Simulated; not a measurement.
(Al,Si)(N,C): AlCNSi

A 16-atom cell of (Al,Si)(N,C) started in the wurtzite structure, site fractions Al 0.500, Si 0.500, N 0.500, C 0.500, short-range order 0.00 among the nearest mixed sites (a random alloy also gives 0, but this cell is not random: pure N and pure C layers alternate along the third axis, and the Al and Si are partly sorted by layer too; the mixing enthalpy and gap belong to this arrangement), space group Pm at the end.

The mixing enthalpy is taken against the end members in the wurtzite type (which need not be the stable form of CSi), relaxed in the same cell and mesh.

Method: PBE (plane waves to 420 eV, PAW). Scalar-relativistic, without spin–orbit coupling; PBE gaps are too small against experiment. Its k-point mesh 3×4×4, Fermi–Dirac width 0.01 eV.

* **volume per atom**: 10.76 Å³
* **Al–C bonds (within 1.22 times the sum of covalent radii)**: 1.930 Å on average, from 1.882 to 1.965 (10)
* **N–Si bonds (within 1.22 times the sum of covalent radii)**: 1.897 Å on average, from 1.833 to 2.000 (10)
* **Al–N bonds (within 1.22 times the sum of covalent radii)**: 2.032 Å on average, from 1.994 to 2.090 (6)
* **C–Si bonds (within 1.22 times the sum of covalent radii)**: 1.804 Å on average, from 1.789 to 1.819 (6)
* **mixing enthalpy per site of the first mixed sublattice**: 659 meV
* **departure of the mean lattice parameter from Vegard's line**: +0.6 %
* **PBE gap over the mesh and listed points off it**: 0.85 eV

```xyz
16
Lattice="6.3045 0.0000 0.0000 0.0000 5.4377 0.0033 0.0000 0.0032 5.0238" Properties=species:S:1:pos:R:3 pbc="T T T"
Al     0.0000     1.8147    -0.0616
Si     3.1522     1.8271    -0.1178
Al     1.5907     4.5299    -0.0480
Al     4.7138     4.5299    -0.0480
Si     1.5781     0.8737     2.5707
Si     4.7264     0.8737     2.5707
Si     3.1522     3.6838     2.5758
Al     0.0000     3.6165     2.5703
N      0.0000     1.6244     1.9385
N      3.1522     1.8580     1.8265
N      1.6932     4.5945     1.9425
N      4.6113     4.5945     1.9425
C      1.6568     0.9493     4.3615
C      4.6477     0.9493     4.3615
C      3.1522     3.5523     4.3598
C      0.0000     3.6526     4.4885
```
